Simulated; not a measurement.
Take BN (space group P6_3/mmc, No. 194; a = 2.500 Å, c = 6.412 Å; layered, stacked along the Cartesian z axis) as the base. Axes: x lies along a and z along c of the hexagonal cell.

Computed with DFT with PBEsol-D3(BJ), PAW potentials and a 420 eV plane-wave cutoff, without spin-orbit coupling.

For the base:

Smallest direct gap: 4.49 eV
Shortest interatomic distance: 1.444 Å

The change: biaxial strain +1.20 %, plane normal [001], relaxed out of plane (Cartesian); in-plane vectors clamped, the third vector and the atoms free.

How does this affect the ratio −ε⊥/ε∥?

The ratio −ε⊥/ε∥ comes out as 0.11.

Predict the new smallest direct gap.

The smallest direct gap decreases by 0.095 eV to 4.39 eV.

Whether these cells are dynamically stable was not tested.
